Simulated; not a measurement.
zinc blende InAs, (001) cell, strained to InAs -2.0% (held in plane at the lattice of InAs strained by -2 %): strain -1.94 and -1.94 % in plane, +1.98 % along the normal after relaxing.

```
CELL_PARAMETERS angstrom
      4.29019     0.00000     0.00000
      0.00000     4.29019     0.00000
      0.00000     0.00000     6.30924
ATOMIC_POSITIONS crystal
  In 0.00000 0.00000 0.00000
  As 0.50000 0.00000 0.25000
  In 0.50000 0.50000 0.50000
  As 0.00000 0.50000 0.75000
```

Methods: PBE (plane waves to 420 eV, PAW); r2SCAN (plane waves to 500 eV, PAW); PBE with spin-orbit coupling (plane waves to 420 eV, PAW); HSE06 (plane waves to 420 eV, PAW); HSE06 with spin-orbit coupling (plane waves to 420 eV, PAW). Geometries and values that name no level are of the first. Values not marked SOC have no spin–orbit coupling; PBE gaps are too small against experiment. Its k-point mesh 7×7×5, Fermi–Dirac width 0.01 eV. HSE06 ran on meshes of its own (5×5×3, 4×4×3); its edges and gaps are taken over the mesh and over extra points off it, mostly where PBE has its edges.

All levels ran on one geometry.

```json
[
 {"level": "PBE", "mesh": "7×7×5", "gap (eV)": "under 0.05", "valence edge over the mean potential (eV)": "–", "conduction edge (eV)": "–"},
 {"level": "r2SCAN", "mesh": "7×7×5", "gap (eV)": "under 0.05", "valence edge over the mean potential (eV)": "–", "conduction edge (eV)": "–"},
 {"level": "HSE06", "mesh": "5×5×3", "gap (eV)": "?", "valence edge over the mean potential (eV)": "?", "conduction edge (eV)": "?"},
 {"level": "PBE+SOC", "mesh": "7×7×5", "gap (eV)": "under 0.05", "valence edge over the mean potential (eV)": "–", "conduction edge (eV)": "–"},
 {"level": "HSE06+SOC", "mesh": "4×4×3", "gap (eV)": "?", "valence edge over the mean potential (eV)": "–", "conduction edge (eV)": "–"}
]
```

Fill in the missing entries.


- HSE06, gap (eV): 0.17
- HSE06, valence edge over the mean potential (eV): 1.54
- HSE06, conduction edge (eV): 1.72
- HSE06+SOC, gap (eV): 0.06
